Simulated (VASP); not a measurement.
**BN: transverse stress against strain**

BN (zinc blende, F-43m, 5.956 Å³/atom and stress up to 0.27 GPa in the relaxed cell, cube axes along x, y and z) under an equal strain ε along x and y, with z held. PBE in VASP (plane waves, PAW), 600 eV, 14×14×14 Γ-centred mesh, Gaussian smearing 0.05 eV; ions are relaxed, or left where forces stay under 0.02 eV/Å, within the symmetry of each cell. Stress is positive for a compressed cell.

Here s stands for strain and y for stress zz.

```csv
strain (%),stress zz (GPa)
-1.50,5.19
-1.00,3.29
-0.50,1.47
0.00,-0.27
0.50,-1.93
1.00,-3.52
1.50,-5.03
3.00,?
```

The 7 complete rows are fitted with a straight line, y against s. Means: s 0, y -0.114. About the means, the sum of products is -23.840 and the sum of squares of s is 7.0000; the slope is their ratio. Least squares gives y = -0.114 - 3.4057·s. Residuals (row less fit): 0.195, -0.002, -0.119, -0.156, -0.113, 0.000, 0.193; standard error 0.159 (degrees of freedom: 5). The slope gives the elastic constant 2C12 = 341 ± 6 GPa (± standard error of the fit, which holds the terms cut off).

Predict the withheld y at s = 3.00 from the fit, and compare with the calculation.

y = -0.114 - 3.4057 × 3.0 = -10.331 GPa. The calculation gives -9.15 GPa, 1.181 GPa above the prediction (8.2 % of the range of y in the table). The row lies outside the fitted rows, so this is an extrapolation. From the scatter of the fitted rows alone, a prediction at this place has a standard error of 0.248 GPa, so the miss is 4.8 times that.

A polynomial of degree 2 through the 12 other runs of the series gives -9.08 there, so most of the miss is curvature that the fit leaves out. Rows are the converged runs of the series near zero and its far end, less any whose ions stayed unrelaxed beside relaxed ones; series whose fitted rows scatter by over a few per cent of the range, as at a crossing or softening among them, aren't shown in this form. Most that stay on the fit to the last digits aren't either.
